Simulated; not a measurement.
The parent structure is Mg₂Si (space group Fm-3m, No. 225).

Space group Fm-3m (No. 225); a = b = c = 6.338 Å, α = β = γ = 90.00°

```tsv
atom	site	symmetry	x	y	z
Si	4a	m-3m	0.0000	0.0000	0.0000
Mg	8c	-43m	0.2500	0.2500	0.2500
```
(The calculation used a cell of 3 atoms; values per cell refer to that cell.)

All numbers come from r2SCAN (plane waves to 500 eV, PAW, no spin-orbit coupling).

Before the change:

| Quantity | Result |
|---|---|
| Volume per atom | 21.22 Å³ |
| Band gap | 0.45 eV |
| Width of the top valence band | 2.74 eV |

It is then changed as follows: a hydrostatic pressure of 9 GPa.

Task: Predict the new volume per atom, band gap and width of the top valence band.

Result: The volume per atom drops by 2.432 Å³ to 18.78 Å³; the band gap falls by 0.153 eV (0.45 eV → 0.29 eV); the width of the top valence band grows by 0.29 eV to 3.03 eV.

Load acts through the strain it causes; cell and atoms are relaxed under it. Whether these cells are dynamically stable was not tested. No other phases were tried under pressure. A zero or small gap of Mg2Si under pressure 9 GPa can be the functional's error rather than a property of the material.

The program is a quantum-chemistry and plane-wave code.
